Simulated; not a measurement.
## Sb2Te3: uniaxial strain ε_xx = +0.32 %

Take Sb2Te3 in the Bi2Te3 type structure (space group R-3m, No. 166; a = 4.276 Å, c = 29.825 Å (hexagonal axes)) as the base. Axes: x lies along a and z along c of the hexagonal cell.

Perturbation: the cell is stretched by 0.32 % along x with no lateral relaxation, atoms relaxed at fixed cell.

The values are results of plane-wave PAW DFT at the PBE-D3(BJ) level (unnamed code 420 eV), no SOC, not measurements. Γ-centred 9×9×9 mesh, Fermi–Dirac width 0.05 eV.

| quantity | base | changed | shift |
|---|---|---|---|
| volume per atom | 31.49 Å³ | 31.59 Å³ | +0.10 Å³ |
| space group | R-3m (No. 166) | C2/m (No. 12) | – |
| shortest interatomic distance | 3.005 Å | 3.005 Å | 0.000 Å |
| energy relative to the base (free energy F) | 0 meV/atom | +0.1 meV/atom | +0.1 meV/atom |
| band gap (uncertain: the edges found look like a band crossing or inverted bands; both cells) | 0.09 eV | 0.09 eV | 0.00 eV |
| stress (xx, yy, zz, yz, xz, xy; compression positive) | – | (-0.26, -0.06, -0.09, 0.06, 0.00, 0.00) GPa | – |

Final structure:

```yaml
crystal:
  lattice:
    - [2.14489, 1.23440, 9.94161]
    - [-2.14489, 1.23440, 9.94161]
    - [0.00000, -2.46881, 9.94161]
  atoms:
    - { symbol: Sb, position: [0.39924, 0.39924, 0.39858] }
    - { symbol: Sb, position: [0.60076, 0.60076, 0.60142] }
    - { symbol: Te, position: [0.00000, 0.00000, 0.00000] }
    - { symbol: Te, position: [0.20983, 0.20983, 0.21115] }
    - { symbol: Te, position: [0.79017, 0.79017, 0.78885] }
```

Spin-orbit coupling, missing from the scalar runs, can matter with Sb and Te. Stability against distortions was not tested. A zero or small gap of Sb2Te3 can be the functional's error rather than a property of the material.
